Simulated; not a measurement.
zinc-blende InAs (0 0 1) on cubic CsPbBr3 (0 0 1) (film strained to the substrate, started from cuts of the bulks and a machine-learned relaxation; metallic at this level, with no gap by band count; slabs Cs2Pb3Br8 and As8In8, which can lie off the formulas)

A periodic stack without vacuum, zinc-blende InAs (0 0 1) on cubic CsPbBr3 (0 0 1) (film strained to the substrate, started from cuts of the bulks and a machine-learned relaxation; metallic at this level, with no gap by band count; slabs Cs2Pb3Br8 and As8In8, which can lie off the formulas): substrate slab Cs2Pb3Br8, film As8In8, surface cells [[0, 1], [-1, 0]] and [[0, -1], [2, 1]], film strained by -3.0 and -3.0 %, outermost planes BrPb/BrPb and As/In as cut, which need not be the usual terminations and can put a slab off its formula.

The start was prepared with a machine-learned potential, and the result is one local minimum, with the in-plane cell held and forces under 0.04 eV/Å; the film can end far from its bulk form.

These are PBE (plane waves to 420 eV, PAW) values and carry that method's errors. Scalar-relativistic, without spin–orbit coupling; the runs are not spin-polarised. Its k-point mesh 4×4×1, Fermi–Dirac width 0.05 eV.

```
Quantity                                                                                                           Value
--------------------------------------------------------------------------------  --------------------------------------
interface area                                                                                                   36.0 Å²
period                                                                                                           30.30 Å
heights between the nearest atoms of the two slabs at the two interfaces                                 2.64 and 1.63 Å
As–Pb contacts across the interfaces within 1.22 times the sum of covalent radii                          1, mean 2.94 Å
two interfaces                                                                    unlike, so that offsets are their mean
```

```yaml
crystal:
  lattice:
    - [5.99744, 0.00167, 0.17625]
    - [0.00009, 5.99994, -0.06681]
    - [0.83830, 2.19801, 30.31444]
  atoms:
    - { symbol: Cs, position: [0.96696, 0.89969, 0.17939] }
    - { symbol: Pb, position: [0.47086, 0.46480, 0.05349] }
    - { symbol: Br, position: [0.97491, 0.47291, 0.03487] }
    - { symbol: Br, position: [0.46039, 0.97146, 0.03586] }
    - { symbol: Br, position: [0.44887, 0.43804, 0.14435] }
    - { symbol: Cs, position: [0.88865, 0.91671, 0.39541] }
    - { symbol: Pb, position: [0.43550, 0.38119, 0.26806] }
    - { symbol: Br, position: [0.94088, 0.37956, 0.24885] }
    - { symbol: Br, position: [0.44570, 0.88625, 0.24867] }
    - { symbol: Br, position: [0.40812, 0.34879, 0.35924] }
    - { symbol: Pb, position: [0.34245, 0.36234, 0.48331] }
    - { symbol: Br, position: [0.86685, 0.39309, 0.46316] }
    - { symbol: Br, position: [0.37218, 0.87146, 0.46555] }
    - { symbol: As, position: [0.82133, 0.37986, 0.67891] }
    - { symbol: As, position: [0.34954, 0.85160, 0.67882] }
    - { symbol: As, position: [0.25685, 0.29011, 0.57913] }
    - { symbol: As, position: [0.96528, 0.99882, 0.57033] }
    - { symbol: As, position: [0.82179, 0.25620, 0.89261] }
    - { symbol: As, position: [0.23176, 0.84697, 0.89210] }
    - { symbol: As, position: [0.29870, 0.32647, 0.78529] }
    - { symbol: As, position: [0.81295, 0.84052, 0.78287] }
    - { symbol: In, position: [0.07732, 0.10616, 0.72570] }
    - { symbol: In, position: [0.56643, 0.59584, 0.73457] }
    - { symbol: In, position: [0.61423, 0.12043, 0.62408] }
    - { symbol: In, position: [0.08761, 0.64706, 0.62408] }
    - { symbol: In, position: [0.98581, 0.99397, 0.98112] }
    - { symbol: In, position: [0.50478, 0.52972, 0.90312] }
    - { symbol: In, position: [0.54667, 0.06455, 0.83608] }
    - { symbol: In, position: [0.03663, 0.57163, 0.83614] }
```
